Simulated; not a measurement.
## Step by step: formation energy of HfGeS4 (I4₁/amd) from the elements

This concerns the formation energy of HfGeS4 (I4₁/amd) from the elements. Reaction: 4 S (Fddd) + Hf (hcp) + Ge (diamond) → HfGeS4 (I4₁/amd). A negative value means that the right-hand side lies lower. The value is per atom of the solid.

HfGeS4 (I4₁/amd), 12 atoms in the cell; this is a cell whose start was taken from, or built on, an entry of a structure database, and that this text hasn't matched to a measured one. Conventional cell: a = 8.236 Å, b = 8.236 Å, c = 7.584 Å, α = 90.00°, β = 90.00°, γ = 90.00°.

The program with PAW potentials; structures come from PBE+D3(BJ) relaxations, nuclei static, no net charge. The program runs with its default PAW set. Other levels take these structures, unless marked own geometry. The lattices are those relaxed with PBE+D3(BJ), so at other levels the solids can be strained, which adds to the spread. Larger cells are relaxed from a start prepared with the learned potential CHGNet, on a coarser mesh till forces fall under 0.03 eV/Å, which some starts already meet. A dispersion term (D3(BJ), or D4 for r2SCAN) was computed beside these levels and is taken off wherever the name lacks it. Spin-orbit coupling is left out.

Total energies of the cells in eV, at zero smearing width. They compare only within one column; the weights balance every element.

```json
[
 {"cell": "HfGeS4 (I4₁/amd)", "atoms": "12", "weight": "+4", "PBE": "-47258.98576", "r2SCAN+D4 (own geometry)": "-47331.40632"},
 {"cell": "S (Fddd)", "atoms": "32", "weight": "−1", "PBE": "-28864.72933", "r2SCAN+D4 (own geometry)": "-28989.20919"},
 {"cell": "Hf (hcp)", "atoms": "2", "weight": "−4", "PBE": "-31442.70846", "r2SCAN+D4 (own geometry)": "-31466.25041"},
 {"cell": "Ge (diamond)", "atoms": "2", "weight": "−4", "PBE": "-8589.95547", "r2SCAN+D4 (own geometry)": "-8606.03524"}
]
```

PBE: 4 × (-47258.98576) − (-28864.72933) − 4 × (-31442.70846) − 4 × (-8589.95547) = -40.558 eV; dividing by 48 atoms gives -0.84 eV/atom.

r2SCAN+D4 (own geometry): 4 × (-47331.40632) − (-28989.20919) − 4 × (-31466.25041) − 4 × (-8606.03524) = -47.273 eV; dividing by 48 atoms gives -0.98 eV/atom.

What follows from the PBE value: A formula unit of HfGeS4 has 6 atoms, so it forms with -0.8450 × 6 = -5.070 eV, or -489.2 kJ/mol at 96.485 kJ/mol per eV.
